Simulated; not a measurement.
Base system: Li$_{2}$O$_{2}$ (space group P6_3/mmc, No. 194; a = 3.123 Å, c = 7.565 Å; with O–O pairs, as in a peroxide).

One thing is altered: cell and atoms relaxed at a pressure of 1.5 GPa.

Levels (PAW): PBEsol (420 eV, scalar-relativistic without spin-orbit coupling); r2SCAN (500 eV, scalar-relativistic without spin-orbit coupling).

The geometry is relaxed with PBEsol.

```
Property                       Value
--------------------------  --------
PBEsol band gap              2.23 eV
PBEsol pressure             1.50 GPa
PBEsol smallest direct gap   2.24 eV
```

**Question.** Predict the band gap, pressure and smallest direct gap from r2SCAN.

**Answer.** The band gap rises by 0.706 eV, from 2.23 eV to 2.93 eV; the pressure drops by 0.064 GPa to 1.43 GPa; the smallest direct gap increases by 0.70 eV, from 2.24 eV to 2.94 eV.

Single points use the geometry relaxed with PBEsol. Their cutoffs differ, which shifts pressures a little. Load acts through the strain it causes; cell and atoms are relaxed under it. No phonon test of stability was made.
